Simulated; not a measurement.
Input and output of a self-consistent single point for HgF2 (Fm-3m, 3 atoms in the cell) (unnamed code).

Computed with RPBE, default PAW files made with PBE (plane waves; the unnamed code).

```
HgF2
1.0
    0.00000     2.77000     2.77000
    2.77000     0.00000     2.77000
    2.77000     2.77000     0.00000
Hg F
1 2
Direct
  0.00000   0.00000   0.00000
  0.25000   0.25000   0.25000
  0.75000   0.75000   0.75000
```

Reference input (self-consistent single point, DFT, RPBE, plane waves, default PAW files made with PBE): basis.ecutwfc = 30.9 Ry; kpoints.mp_grid.grid = 7 7 7; hamiltonian.xc = rpbe; hamiltonian.pseudopotentials = {kind: paw} (the program's default PAW files); scf.occupations.method = gaussian; scf.occupations.width = 0.0147 Ry. This run's input differs from it in these lines:

Unnamed-code input:
```diff
@@ -18,3 +18,3 @@
 scf:
-  occupations: { method: gaussian, width: 0.0147 Ry }
+  occupations: { method: fermi_dirac, width: 0.022 Ry }
 output:
```

Output (repeated stretches shortened):

```
SCF iter   1: F=—  HF=-15447.423124 eV  |F-HF|=—  |Δ(HF+E_count)|=         —  Δρ=5.88e-3  dr2=1.25e-2  ethr=1.77e-3  ⟨swp⟩=4.1  Hψ=1689  notcnv=0
all-band conjugate gradients solve this SCF's bands
preconditioner: auto → none
SCF iter   2: F=—  HF=-15447.422434 eV  |F-HF|=—  |Δ(HF+E_count)|=   6.90e-4  Δρ=3.60e-3  dr2=2.46e-3  ethr=3.67e-5  ⟨swp⟩=2.0  Hψ=860  notcnv=0
SCF iter   3: F=—  HF=-15447.421933 eV  |F-HF|=—  |Δ(HF+E_count)|=   5.01e-4  Δρ=9.56e-4  dr2=2.69e-4  ethr=7.23e-6  ⟨swp⟩=2.0  Hψ=689  notcnv=0
SCF iter   4: F=—  HF=-15447.421990 eV  |F-HF|=—  |Δ(HF+E_count)|=   5.70e-5  Δρ=4.09e-4  dr2=3.26e-5  ethr=7.90e-7  ⟨swp⟩=2.1  Hψ=655  notcnv=0
SCF iter   5: F=—  HF=-15447.421815 eV  |F-HF|=—  |Δ(HF+E_count)|=   1.75e-4  Δρ=3.38e-5  dr2=2.34e-7  ethr=9.58e-8  ⟨swp⟩=2.7  Hψ=675  notcnv=0
SCF iter   6: F=-15447.421816 eV  HF=-15447.421816 eV  |F-HF|=7.96e-9  |Δ(HF+E_count)|=   4.72e-7  Δρ=3.54e-6  dr2=3.23e-9  ethr=2.94e-10  ⟨swp⟩=5.2  Hψ=1844  notcnv=0
SCF 1 converged in 6 iterations: F = -15447.421816 eV  dr2 = 3.23e-9
Free energy (F): -15447.421816 eV
Internal energy: -15447.377550 eV  (E = F + TS)
E sigma→0 (E₀):  -15447.399683 eV
Entropy (-TS):   -0.044266 eV (-14.755 meV/atom)
Fermi energy:    8.548303 eV
--- Forces (eV/Å), atoms counted from 1 ---
  atom   1  Hg     0.00000000    -0.00000000     0.00000000
   [... zero for the other atoms too ...]
--- Stress (GPa, compression-positive) ---
       10.074731       0.000000       0.000000
       -0.000000      10.074731      -0.000000
        0.000000       0.000000      10.074731
  P = ⅓ Tr σ = 10.0747 GPa (100.747 kbar)
  The stress holds the Pulay correction. Without it, at fixed plane waves, as pw.x and ABINIT print it: P = 9.5824 GPa
```

The run converged in 6 iterations. Against the reference run the free energy goes down by 3.7 meV/atom and the pressure goes from 9.97 to 10.07 GPa.

The starting cell comes from a database of published, mostly measured structures (it also holds non-ambient and calculated ones), without a prior relaxation at this level. With a pressure of about 10 GPa the cell is away from its equilibrium volume at this level. The unnamed code's pressure includes its estimate of the finite-basis (Pulay) stress. A gap is left out here, as mesh or smearing make it unsure.
